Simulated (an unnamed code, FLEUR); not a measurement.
A FLEUR input for a self-consistent single point of Hf3Pt (P6_3/mmc, 8 atoms in the cell) (DFT, PBEsol, all-electron FLAPW (FLEUR), scalar-relativistic valence):

Input of the input generator:

```
Hf3Pt
&input film=f /
11.3167189125 0.0000001093 0.0000000000
-5.6583595509 9.8005660110 0.0000000000
0.0000000000 0.0000000000 9.7123041093
1.0
1.0 1.0 1.0

8
72 0.3434500000 0.1717250000 0.7500000000
72 0.6565500000 0.8282750000 0.2500000000
72 0.1717250000 0.3434500000 0.2500000000
72 0.8282750000 0.6565500000 0.7500000000
72 0.8282750000 0.1717250000 0.7500000000
72 0.1717250000 0.8282750000 0.2500000000
78 0.6666666667 0.3333333333 0.2500000000
78 0.3333333333 0.6666666667 0.7500000000

&comp jspins=1 /
&exco xctyp='PBEs' /
&kpt div1=4 div2=4 div3=4 gamma=t /
&end /
```

```xml
<?xml version="1.0" encoding="UTF-8" standalone="no"?>
<fleurInput fleurInputVersion="0.39">
   <comment>
      Hf3Pt                                                                                               
   </comment>
   <calculationSetup>
      <cutoffs Kmax="3.9" Gmax="11.7" GmaxXC="11.7" numbands="0"/>
      <scfLoop itmax="60" minDistance="0.00001" maxIterBroyd="15" imix="Anderson" alpha="0.05" precondParam="0.0" spinf="2.0"/>
      <coreElectrons ctail="T" frcor="F" kcrel="0" coretail_lmax="0"/>
      <xcFunctional name="PBEs" relativisticCorrections="F"/>
      <magnetism jspins="1"/>
      <soc l_soc="F" theta="0.0" phi="0.0" spav="F"/>
      <expertModes spex="0" secvar="F"/>
      <geometryOptimization l_f="T" forcealpha="1.0" forcemix="BFGS" epsdisp="0.00001" epsforce="0.00001"/>
      <ldaU l_linMix="F" mixParam="0.05" spinf="1.0"/>
   </calculationSetup>
   <cell>
      <bzIntegration valenceElectrons="188.0" mode="gauss" fermiSmearingEnergy="0.00367493">
         <kPointListSelection listName="default-1"/>
         <!-- k-points included here -->
         <xi:include xmlns:xi="http://www.w3.org/2001/XInclude" href="kpts.xml"> </xi:include>
      </bzIntegration>
      <!-- symmetry operations included here -->
      <xi:include xmlns:xi="http://www.w3.org/2001/XInclude" href="sym.xml"> </xi:include>
      <bulkLattice scale="1.0">
         <bravaisMatrix>
            <row-1>   11.3167189125000007     0.0000001093000000     0.0000000000000000</row-1>
            <row-2>   -5.6583595509000002     9.8005660110000008     0.0000000000000000</row-2>
            <row-3>    0.0000000000000000     0.0000000000000000     9.7123041092999998</row-3>
         </bravaisMatrix>
      </bulkLattice>
   </cell>
   <atomSpecies>
      <species name="Hafnium (Hf)" element="Hf" atomicNumber="72">
         <mtSphere radius="2.56" gridPoints="883" logIncrement="0.015"/>
         <atomicCutoffs lmax="10" lnonsphr="8"/>
         <electronConfig flipSpins="F">
            <coreConfig>(1s1/2) (2s1/2) (2p1/2) (2p3/2) (3s1/2) (3p1/2) (3p3/2) (4s1/2) (3d3/2) (3d5/2) (4p1/2) (4p3/2) (4d3/2) (4d5/2)</coreConfig>
            <valenceConfig>(5s1/2) (5p1/2) (5p3/2) (6s1/2) (4f5/2) (4f7/2) (5d3/2) (5d5/2)</valenceConfig>
            <stateOccupation state="(5d3/2)" spinUp="0.4" spinDown="0.4"/>
            <stateOccupation state="(5d5/2)" spinUp="0.6" spinDown="0.6"/>
         </electronConfig>
         <energyParameters s="6" p="6" d="5" f="5"/>
         <lo type="SCLO" l="0" n="5" eDeriv="0"/>
         <lo type="SCLO" l="1" n="5" eDeriv="0"/>
         <lo type="SCLO" l="3" n="4" eDeriv="0"/>
      </species>
      <species name="Platinum (Pt)" element="Pt" atomicNumber="78">
         <mtSphere radius="2.68" gridPoints="925" logIncrement="0.015"/>
         <atomicCutoffs lmax="10" lnonsphr="8"/>
         <electronConfig flipSpins="F">
            <coreConfig>(1s1/2) (2s1/2) (2p1/2) (2p3/2) (3s1/2) (3p1/2) (3p3/2) (4s1/2) (3d3/2) (3d5/2) (4p1/2) (4p3/2) (5s1/2) (4d3/2) (4d5/2) (4f5/2) (4f7/2)</coreConfig>
            <valenceConfig>(5p1/2) (5p3/2) (6s1/2) (5d3/2) (5d5/2)</valenceConfig>
            <stateOccupation state="(6s1/2)" spinUp="0.5" spinDown="0.5"/>
            <stateOccupation state="(5d3/2)" spinUp="1.8" spinDown="1.8"/>
            <stateOccupation state="(5d5/2)" spinUp="2.7" spinDown="2.7"/>
         </electronConfig>
         <energyParameters s="6" p="6" d="5" f="5"/>
         <lo type="SCLO" l="1" n="5" eDeriv="0"/>
      </species>
   </atomSpecies>
   <atomGroups>
      <atomGroup species="Hafnium (Hf)">
         <relPos label="                   1">.3434500000 .1717250000 -1.000/4.000</relPos>
         <relPos label="                   2">-.3434500000 -.1717250000 1.000/4.000</relPos>
         <relPos label="                   3">.1717250000 .3434500000 1.000/4.000</relPos>
         <relPos label="                   4">-.1717250000 -.3434500000 -1.000/4.000</relPos>
         <relPos label="                   5">-.1717250000 .1717250000 -1.000/4.000</relPos>
         <relPos label="                   6">.1717250000 -.1717250000 1.000/4.000</relPos>
         <force calculate="T" relaxXYZ="TTT"/>
      </atomGroup>
      <atomGroup species="Platinum (Pt)">
         <relPos label="                   7">-1.000/3.000 1.000/3.000 1.000/4.000</relPos>
         <relPos label="                   8">1.000/3.000 -1.000/3.000 -1.000/4.000</relPos>
         <force calculate="T" relaxXYZ="TTT"/>
      </atomGroup>
   </atomGroups>
   <output dos="F" band="F" slice="F">
      <checks vchk="F" cdinf="F"/>
      <bandDOS minEnergy="-.5*Htr" maxEnergy="0.5*Htr" sigma="0.015" storeEVData="T"/>
      <vacuumDOS vacdos="F" integ="F" star="F" nstars="0" locx1="0.0" locy1="0.0" locx2="0.0" locy2="0.0" nstm="0" tworkf="0.0"/>
      <unfoldingBand unfoldBand="F" supercellX="1" supercellY="1" supercellZ="1"/>
      <plotting iplot="0" polar="F">
         <plot TwoD="T" vec1="  1.0  0.0  0.0" vec2="  0.0  1.0  0.0" vec3="  0.0  0.0  1.0" zero="  0.0  0.0  0.0" file="plot"/>
      </plotting>
      <chargeDensitySlicing numkpt="0" minEigenval="0.0" maxEigenval="0.0" nnne="0" pallst="F"/>
      <specialOutput eonly="F"/>
      <magneticCircularDichroism mcd="F" energyLo="-10.0" energyUp="0.0"/>
   </output>
  <!-- We include the file relax.xml here to enable relaxations (see documentation) -->
  <xi:include xmlns:xi="http://www.w3.org/2001/XInclude" href="relax.xml"> <xi:fallback/> </xi:include>
</fleurInput>
```

Q: Give the unnamed-code input for the same structure, mesh, smearing and functional.

A: One input that does it (others would too):

Unnamed-code input:
```yaml
# Hf3Pt
crystal:
  lattice:
    - [5.988550, 0.000000, 0.000000]
    - [-2.994275, 5.186236, 0.000000]
    - [0.000000, 0.000000, 5.139530]
  atoms:
    - { symbol: Hf, position: [0.343450, 0.171725, 0.750000] }
    - { symbol: Hf, position: [0.656550, 0.828275, 0.250000] }
    - { symbol: Hf, position: [0.171725, 0.343450, 0.250000] }
    - { symbol: Hf, position: [0.828275, 0.656550, 0.750000] }
    - { symbol: Hf, position: [0.828275, 0.171725, 0.750000] }
    - { symbol: Hf, position: [0.171725, 0.828275, 0.250000] }
    - { symbol: Pt, position: [0.666667, 0.333333, 0.250000] }
    - { symbol: Pt, position: [0.333333, 0.666667, 0.750000] }
kpoints:
  mp_grid:
    grid: [4, 4, 4]
hamiltonian:
  xc: pbesol
  pseudopotentials:
    paw: { folder: ./paw }
    kind: paw
scf:
  occupations:
    method: gaussian
    width: 0.1
output:
  forces: true
  eigenvalues: true
  stress: true
```

Basis, cutoffs, solver keys and any potentials are the target program's own. This input uses DFT, PBEsol, plane waves, PAW files made with PBE.

The starting cell comes from a database of computed structures (which also holds hypothetical and non-ambient phases and stackings), without a prior relaxation at this level.
